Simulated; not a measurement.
**Response to strain in MoS2**

The parent structure is MoS₂ in the 3R-MoS2 type structure (space group R3m, No. 160; layered, stacked along the Cartesian z axis).

```yaml
crystal:
  lattice:
    - [1.57655, 0.91022, 5.99710]
    - [-1.57655, 0.91022, 5.99710]
    - [0.00000, -1.82045, 5.99710]
  atoms:
    - { symbol: Mo, position: [0.00002, 0.00002, 0.00002] }
    - { symbol: S, position: [0.75355, 0.75355, 0.75355] }
    - { symbol: S, position: [0.57974, 0.57974, 0.57974] }
```

Cartesian axes are those of the cell as printed.

Strains are applied to the cell and any free atomic positions relax; under biaxial strain the out-of-plane vector relaxes too; under stress the whole cell relaxes.

All numbers come from PBE-D3(BJ)/PAW, without spin-orbit coupling.

```json
[
 {"variant": "base", "band gap": "0.77 eV", "hole mass": "1.0 mₑ along k, 0.59 mₑ across (at T)", "smallest direct gap": "1.77 eV"},
 {"variant": "biaxial strain −4.68 %, plane normal [001], relaxed out of plane", "band gap": "0.97 eV", "hole mass": "0.74 mₑ along k, 1.3 mₑ across (at T)", "smallest direct gap": "1.89 eV"},
 {"variant": "biaxial strain −3.39 %, plane normal [001], relaxed out of plane", "band gap": "0.90 eV", "hole mass": "0.79 mₑ along k, 1.0 mₑ across (at T)", "smallest direct gap": "2.03 eV"},
 {"variant": "biaxial strain −3.27 %, plane normal [001], relaxed out of plane", "band gap": "0.89 eV", "hole mass": "–", "smallest direct gap": "2.04 eV"},
 {"variant": "isotropic strain −4.11 %", "band gap": "0.44 eV", "hole mass": "1.0 mₑ along k, 0.55 mₑ across (at T)", "smallest direct gap": "1.89 eV"},
 {"variant": "isotropic strain +4.45 %", "band gap": "0.40 eV", "hole mass": "1.2 mₑ along k, 0.58 mₑ across (at T)", "smallest direct gap": "1.34 eV"},
 {"variant": "uniaxial strain ε_xx = +1.05 %", "band gap": "0.77 eV", "hole mass": "0.54 mₑ along x, 0.59 mₑ along y, 1.0 mₑ along z (at T)", "smallest direct gap": "1.70 eV"},
 {"variant": "uniaxial strain ε_yy = +5.69 %", "band gap": "0.51 eV", "hole mass": "0.64 mₑ along x, 0.39 mₑ along y, 1.3 mₑ along z (at T)", "smallest direct gap": "1.45 eV"},
 {"variant": "uniaxial strain ε_zz = −0.23 %", "band gap": "0.75 eV", "hole mass": "1.0 mₑ along k, 0.58 mₑ across (at T)", "smallest direct gap": "1.76 eV"},
 {"variant": "uniaxial stress, 3 GPa tension along x", "band gap": "0.76 eV", "hole mass": "0.51 mₑ along x, 0.60 mₑ along y, 1.1 mₑ along z (at T)", "smallest direct gap": "1.69 eV"}
]
```

Effective masses come from finite differences of ±0.01 Å⁻¹. Along k means along the line from Γ to the band edge. Beyond what the load breaks, stability against distortions was not tested.
